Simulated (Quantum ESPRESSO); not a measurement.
A user runs Quantum ESPRESSO on Ba2LuCu3O7 (Pmmm, 13 atoms in the cell) and asks whether the run is sound. The aim is a self-consistent single point with DFT, PBEsol, plane waves, PSlibrary PAW (PBE) pseudopotentials.

Cell that was meant: a = 3.7799 Å, b = 3.8587 Å, c = 11.6815 Å, α = 90.00°, β = 90.00°, γ = 90.00°.

Part of the input:

```fortran
  ibrav = 0
  nat = 13
  ntyp = 4
  ecutwfc = 28
  ecutrho = 224
  occupations = 'smearing'
  smearing = 'cold'
  degauss = 0.0073499
```

Log, with long lists cut:

```
     file Ba.pbe-spn-kjpaw_psl.1.0.0.UPF: wavefunction(s)  5S 6S renormalized
   [... lines left out ...]
        k(    1) = (   0.0000000   0.0000000   0.0000000), wk =   0.0136054
        k(    2) = (   0.0000000   0.0000000   0.1078614), wk =   0.0272109
        k(    3) = (   0.0000000   0.1399413   0.0000000), wk =   0.0272109
   [... 29 lines left out ...]

     Dense  grid:    65049 G-vectors     FFT dimensions: (  36,  36, 108)

     Smooth grid:    22947 G-vectors     FFT dimensions: (  25,  25,  75)

     Initial potential from superposition of free atoms

     starting charge     105.9503, renormalised to     106.0000
     Self-consistent Calculation

     iteration #  1     ecut=    28.00 Ry     beta= 0.70

     total energy              =   -2434.69459054 Ry
     estimated scf accuracy    <       4.67630933 Ry

     iteration #  2     ecut=    28.00 Ry     beta= 0.70

     total energy              =   -2434.97317171 Ry
     estimated scf accuracy    <      20.24497594 Ry

     iteration #  3     ecut=    28.00 Ry     beta= 0.70

     total energy              =   -2436.05148818 Ry
     estimated scf accuracy    <      28.86902520 Ry

   [... 20 blocks of this kind left out ...]

     iteration # 24     ecut=    28.00 Ry     beta= 0.70

     total energy              =   -2437.68089376 Ry
     estimated scf accuracy    <          1.2E-11 Ry

     iteration # 25     ecut=    28.00 Ry     beta= 0.70
     End of self-consistent calculation

     the Fermi energy is     9.8488 ev

!    total energy              =   -2437.68089376 Ry
     estimated scf accuracy    <          9.4E-13 Ry
     smearing contrib. (-TS)   =       0.00008137 Ry
     internal energy E=F+TS    =   -2437.68097514 Ry

     convergence has been achieved in  25 iterations

     Forces acting on atoms (cartesian axes, Ry/au):

     atom    1 type  1   force =     0.00000000    0.00000000    0.00210509
     atom    2 type  1   force =     0.00000000    0.00000000   -0.00210509
     atom    3 type  2   force =     0.00000000    0.00000000    0.00000000
     atom    4 type  3   force =     0.00000000    0.00000000   -0.00560863
   [... lines left out ...]

     Total force =     0.015227     Total SCF correction =     0.000002

          total   stress  (Ry/bohr**3)                   (kbar)     P=     -591.67
  -0.00403471   0.00000000   0.00000000         -593.53        0.00        0.00
   0.00000000  -0.00395628   0.00000000            0.00     -581.99        0.00
   0.00000000   0.00000000  -0.00407538            0.00        0.00     -599.51

   JOB DONE.
```

Problem. Is anything amiss in this input, and did it matter?

Solution. The run is not sound. The fault is an energy in the wrong unit. A bare number is read in the key's own unit, and eV, Ry (13.6 eV) and Ha (27.2 eV) lie far apart, so the setting ends up far from the one that was meant. To fix it, convert the value to the unit that the key expects. The run converged in 25 iterations without an error; against the sound input the free energy goes up by 929 meV/atom, the pressure goes from -3.53 to -59.17 GPa and the largest force goes from 0.142 to 0.203 eV/Å.

An input that runs soundly differs in these lines (not the only fix; some lines may just follow from the change or write a value another way):
```diff
-  ecutwfc = 28
-  ecutrho = 224
+  ecutwfc = 55
+  ecutrho = 440
```

With that input, the run converged in 24 iterations: free energy E − TS -33178.4190 eV; Fermi level (on the code's own zero) 9.87 eV; pressure -3.53 GPa; largest force (vector length) 0.142 eV/Å (DFT, PBEsol, plane waves, PSlibrary PAW (PBE) pseudopotentials).

On the sound input: the starting cell comes from a database of computed structures (which also holds hypothetical and non-ambient phases and stackings), without a prior relaxation at this level. Its lattice was rescaled by a random factor within 2.5 % of one. Spin polarisation is off, so a magnetic state, if there is one, cannot be reached. With a pressure of about -4 GPa the cell is away from its equilibrium volume at this level. The run gives no clean gap (levels at the Fermi energy touch, overlap or are partly filled at this smearing), which alone does not show that the compound is a metal.
